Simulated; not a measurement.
Take MgSe in the rock salt structure (space group Fm-3m, No. 225; a = 5.391 Å) as the base. Axes: x, y, z lie along the cube axes.

Computed with LDA (PAW; 420 eV plane waves; no spin-orbit coupling).

Strains are applied to the cell and any free atomic positions relax.

One change was made to it. Results:

| quantity | base | after |
|---|---|---|
| pressure (mean of the normal stresses, compression positive) | 0.00 GPa | 2.39 GPa |
| smallest direct gap | 2.60 eV | 2.77 eV |
| electron mass | 0.49 mₑ along k, 0.23 mₑ across (at X) | 0.46 mₑ along k, 0.24 mₑ across (at X) |
| band gap | 1.72 eV | 1.62 eV |

Q: What was done to the base?
A. uniaxial strain ε_zz = −3.00 %
B. uniaxial strain ε_zz = +2.50 %
C. uniaxial strain ε_zz = −0.50 %
D. uniaxial strain ε_zz = +0.50 %

A: A, uniaxial strain ε_zz = −3.00 %. For comparison, the band gap in the other runs: uniaxial strain ε_zz = +0.50 % gives 1.68 eV; uniaxial strain ε_zz = −0.50 % gives 1.70 eV; uniaxial strain ε_zz = +2.50 % gives 1.56 eV.

Effective masses come from finite differences of ±0.01 Å⁻¹. Along k means along the line from Γ to the band edge. Stability against distortions was not tested.
